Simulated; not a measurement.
Consider Ti in the hcp (Mg type) structure (space group P6_3/mmc, No. 194; a = 2.9398 Å, c = 4.6540 Å; relaxed with 0.1 eV smearing). Axes: x lies along a and z along c of the hexagonal cell.

Calculations: PBE/PAW, scalar-relativistic without spin-orbit coupling.

One change was made to it. Results:

The stress (xx, yy, zz, yz, xz, xy; compression positive) amounts to (3.3, 1.1, 0.9, 0.3, -0.4, 0.2) GPa; the band gap stays zero; the energy increases by 3.9 meV/atom.

Question: Which of these changes matches the shifts?
(A) uniaxial strain ε_zz = +4.51 %
(B) isotropic strain +0.76 %
(C) strain tensor (xx, yy, zz, yz, xz, xy) = (−2.24, +0.50, +0.19, −0.45, +0.49, −0.34) %

Answer: C, strain tensor (xx, yy, zz, yz, xz, xy) = (−2.24, +0.50, +0.19, −0.45, +0.49, −0.34) %. For comparison, the stress in the other runs: uniaxial strain ε_zz = +4.51 % gives (-3.0, -3.0, -7.5, 0.0, 0.0, 0.0) GPa.

Each relaxation kept the symmetry of its starting cell; stability was not tested. Run without spin polarisation: Ti.
